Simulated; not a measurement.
# Energy of HfGe (space group No. 221) less that of HfGe (space group No. 187), by level of theory

Both structures are hypothetical: HfGe set in the CsCl type (No. 221) and in the WC type (No. 187). No measured value is used here.

### Question
Put these levels in order of the energy of HfGe (space group No. 221) less that of HfGe (space group No. 187) that they give for HfGe, smallest first: HSE06, PBE0, r²SCAN.

### Answer
r²SCAN (137 meV/atom), HSE06 (150 meV/atom), PBE0 (186 meV/atom)

Density-functional levels without +SOC have no spin–orbit coupling. HSE06, PBE0: exact exchange on metals is sensitive to the k mesh and can open a false gap. HSE06, PBE0: the run warned that the count of filled bands differs between k points. Values are at the r²SCAN cell; r²SCAN at the level's own relaxed cell. The program's density-functional and Hartree–Fock values are scalar-relativistic unless marked +SOC, with PAW data made under PBE.
